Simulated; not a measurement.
**Worked sum: formation energy of a RuO2/TiO2 layer stack (rutile)**

We look at the formation energy of a stack of RuO2 and TiO2 layers, written as 6 Ru_Ti in TiO2 (rutile, P4₂/mnm). Reaction: 6 TiO2 (rutile) + 6 Ru (hcp) + 6 O2 (gas) → cell A.

A: RuO2 layers stacked with TiO2 layers in a supercell of 36 sites, held at the lattice of TiO2 (rutile, P4₂/mnm), with Ru on half the Ti sites: two times Ru on a Ti site (6 O at 1.96–1.98 Å); Ru on a Ti site (6 O at 1.95–2.02 Å); Ru on a Ti site (6 O at 1.95–1.98 Å) and more; each Ru has its own periodic image 2.96 Å away, along the short edge of the cell; partly filled levels (a metallic host or states in the gap) with PBE; spin state with PBE: run without spin.

The program with PAW potentials; structures come from PBE relaxations, nuclei static, no net charge. The program runs with its default PAW set. Other levels take these structures. The lattices are those relaxed with PBE, so at other levels the solids can be strained, which adds to the spread. Larger cells are relaxed from a start prepared with the learned potential CHGNet, on a coarser mesh till forces fall under 0.03 eV/Å, which some starts already meet. A dispersion term (D3(BJ), or D4 for r2SCAN) was computed beside these levels and is taken off wherever the name lacks it. The d electrons get no Hubbard U. The Ru atoms fill whole layers, so the energy is that of a layered, ordered compound on the host's lattice and says nothing of an isolated Ru defect. The value holds for the reservoirs listed; other chemical potentials shift it. Cell A has symmetry Pmmm within 0.02 Å and got no random move, so less symmetric positions, which may lie lower, weren't tried.

Total energies of the cells in eV, at zero smearing width. They compare only within one column; the weights balance every element.

```json
[
 {"cell": "A: TiO2:6 Ru_Ti", "atoms": "36", "weight": "+1", "PBE": "-63901.13893", "PBEsol": "-63216.02441"},
 {"cell": "TiO2 (rutile)", "atoms": "36", "weight": "−1/2", "PBE": "-43663.83145", "PBEsol": "-43197.39633"},
 {"cell": "Ru (hcp)", "atoms": "2", "weight": "−3", "PBE": "-11757.37694", "PBEsol": "-11632.97677"},
 {"cell": "O2 (gas)", "atoms": "2", "weight": "−6", "PBE": "-1129.93688", "PBEsol": "-1116.56354"}
]
```

PBE: (-63901.13893) − 1/2 × (-43663.83145) − 3 × (-11757.37694) − 6 × (-1129.93688) = -17.471 eV.

PBEsol: (-63216.02441) − 1/2 × (-43197.39633) − 3 × (-11632.97677) − 6 × (-1116.56354) = -19.015 eV.

What follows from the PBE value: The value above is the O-rich limit, with O2 (gas) as reservoir. The host forms with -3.02 eV/atom at this level, so before it gives way to its other element Δμ(O) can go down to -3.02 × 3/2 = -4.53 eV (other compounds may narrow the range). Forming the stack takes up 12 O, so the O-poor limit is -17.47 − 12 × (-4.53) = 36.89 eV.
